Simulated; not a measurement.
## BaLiF3: pressure series

The parent structure is BaLiF₃ in the cubic perovskite structure (space group Pm-3m, No. 221; a cell from a computed database, its experimental status unchecked).

BaLiF₃ has the cubic space group Pm-3m (No. 221), the cubic perovskite structure, Pearson symbol cP5. Conventional cell: a = 3.9585 Å, b = 3.9585 Å, c = 3.9585 Å, α = 90.00°, β = 90.00°, γ = 90.00°. Ba on 1a sees 12 F at 2.799 Å (cuboctahedral). Li on 1b is coordinated by 6 F at 1.979 Å (octahedral). F on 3c has 2 Li at 1.979 Å and 4 Ba at 2.799 Å (octahedral). (Neighbours: up to the widest gap in distance over summed covalent radii, below 1.35, at either atom; cation-cation and far metal-metal contacts left out.)

Cell and atoms are relaxed at each pressure.

Levels (PAW): PBEsol (420 eV, spin-orbit coupling left out); HSE06 (420 eV, no SOC).

Band gaps by level, all at the geometries relaxed with PBEsol:

| case | PBEsol | HSE06 |
|---|---|---|
| base | 6.62 eV | 8.78 eV |
| pressure −2 GPa | 6.58 eV | 8.73 eV |
| pressure −1 GPa | 6.60 eV | ___ |
| pressure 0.3 GPa | 6.62 eV | 8.78 eV |
| pressure 1.5 GPa | 6.64 eV | ___ |
| pressure 3 GPa | 6.66 eV | ___ |
| pressure 5 GPa | 6.69 eV | 8.86 eV |
| pressure 7.5 GPa | 6.71 eV | ___ |

Some entries are withheld; estimate them.


- pressure −1 GPa, HSE06: 8.76 eV
- pressure 1.5 GPa, HSE06: 8.81 eV
- pressure 3 GPa, HSE06: 8.83 eV
- pressure 7.5 GPa, HSE06: 8.89 eV

Single points use the geometry relaxed with PBEsol. Load acts through the strain it causes; cell and atoms are relaxed under it. No phonon test of stability was made. Competing high-pressure phases were not computed. Many cubic perovskites are stable only at high temperature; tilts and polar distortions were not tested.
